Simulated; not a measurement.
Most stable of the computed structures of the (0001) surface of 4H silicon carbide (Si plane on top) against the chemical potentials. Δμ(H) counts from half an H2 molecule at 0 K; Δμ(Si) runs from -0.41 eV (C-rich) to 0 (Si-rich), a span set by the bulk's formation energy. Candidates: (√3x√3)R30° C adatom at H3; full Si adlayer on top sites; (√3x√3)R30° C adatom at T4; 2x2 Si adatom at T4; 2x2 C adatom at T1; 2x2 Si vacancy; 2x2 Si adatom at H3; (√3x√3)R30° Si adatom at H3; 2x2 Si adatom at T1; 2x2 C adatom at H3; Si trimer, 2x2; 2x2 C adatom at T4; (√3x√3)R30° Si adatom at T4; H on every top atom; 2x2 cell from a buckled start; ideal Si-terminated 1x1; C trimer, 2x2. Reservoirs: Si: silicon, C: graphite. These are constructed structures in small cells; real faces may alloy, dewet or reconstruct in larger ones, and not all known structures of the face are among them. Slabs of about 10 Å, Fermi-Dirac smearing of 0.025 eV. Bottom of the slabs: H caps. Relaxed from the named starts with such symmetry as they have, on meshes of like density; energies extrapolated to zero smearing; some structures ran with spin polarisation (among them the 2x2 adatoms at T1 and the buckled start), others without; no spin-orbit coupling, no U.

These are PBE (plane waves to 420 eV, PAW) values and carry that method's errors.

| Δμ(H) (eV) | Δμ(Si) = -0.41 eV | Δμ(Si) = -0.31 eV | Δμ(Si) = -0.20 eV | Δμ(Si) = -0.10 eV | Δμ(Si) = 0.00 eV |
|---|---|---|---|---|---|
| -2.0 | ___ | (√3x√3)R30° Si adatom at T4 | (√3x√3)R30° Si adatom at T4 | (√3x√3)R30° Si adatom at T4 | (√3x√3)R30° Si adatom at T4 |
| -1.5 | (√3x√3)R30° Si adatom at T4 | (√3x√3)R30° Si adatom at T4 | (√3x√3)R30° Si adatom at T4 | (√3x√3)R30° Si adatom at T4 | (√3x√3)R30° Si adatom at T4 |
| -1.0 | H on every top atom | H on every top atom | H on every top atom | H on every top atom | ___ |
| -0.5 | H on every top atom | H on every top atom | H on every top atom | H on every top atom | H on every top atom |
| 0.0 | ___ | H on every top atom | H on every top atom | H on every top atom | H on every top atom |

Q: Some entries are withheld; supply them.

A: 
- -2.0, Δμ(Si) = -0.41 eV: (√3x√3)R30° Si adatom at T4
- -1.0, Δμ(Si) = 0.00 eV: H on every top atom
- 0.0, Δμ(Si) = -0.41 eV: H on every top atom
